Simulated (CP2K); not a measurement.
Band structure of ZrPbO3 (P1, 5 atoms in the cell).

```xyz
5
Lattice="4.2089 0.0000 0.0000 0.0000 4.2089 0.0000 0.0000 0.0000 4.2089" Properties=species:S:1:pos:R:3 pbc="T T T"
Zr    -0.0180     0.0480     0.0172
Pb     2.1589     2.0852     2.1100
O      2.1090     0.0020     0.0158
O     -0.0069     2.0940    -0.0161
O     -0.0341    -0.0202     2.0821
```

Computed with CP2K 2026.2 with PBEsol, GPW, DZVP-MOLOPT-SR-GTH basis, GTH-PBE potentials (GTH_POTENTIALS).

Settings: CUTOFF = 500 Ry; REL_CUTOFF = 50 Ry; SMEAR/METHOD = FERMI_DIRAC; ELECTRONIC_TEMPERATURE = 580.23 K; KPOINTS/SCHEME = MONKHORST-PACK 5 5 5; XC_FUNCTIONAL = PBE:PBESOL; Zr/BASIS_SET = DZVP-MOLOPT-SR-GTH-q12; Zr/POTENTIAL = GTH-PBE-q12; Pb/BASIS_SET = DZVP-MOLOPT-SR-GTH-q4; Pb/POTENTIAL = GTH-PBE-q4; O/BASIS_SET = DZVP-MOLOPT-SR-GTH-q6; O/POTENTIAL = GTH-PBE-q6; METHOD = GPW; EPS_DEFAULT = 1e-10.

The starting cell comes from a database of computed structures (which also holds hypothetical and non-ambient phases and stackings), without a prior relaxation at this level. Its atoms were displaced at random from the sites of space group no. 221. Spin-orbit coupling is off. Values carry the incompleteness of an atom-centred basis. The potentials were made for another functional than the one used.

Task: Predict the gap along the standard path and the places of the band edges.

Result: The gap along the path is 2.14 eV, from R to X; the smallest direct gap on it is 2.29 eV.

Levels in eV from the top of the valence band on the SCF mesh, bands 14 to 18:
```tsv
point	14	15	16	17	18
Γ	-0.85	-0.47	-0.45	-0.44	3.59
X	-1.16	-0.45	-0.44	-0.03	2.25
M	-1.93	-1.58	-0.84	0.09	4.19
R	-3.49	0.08	0.10	0.11	5.47
```

Higher empty bands are left out: an atom-centred basis made for the valence describes them poorly.
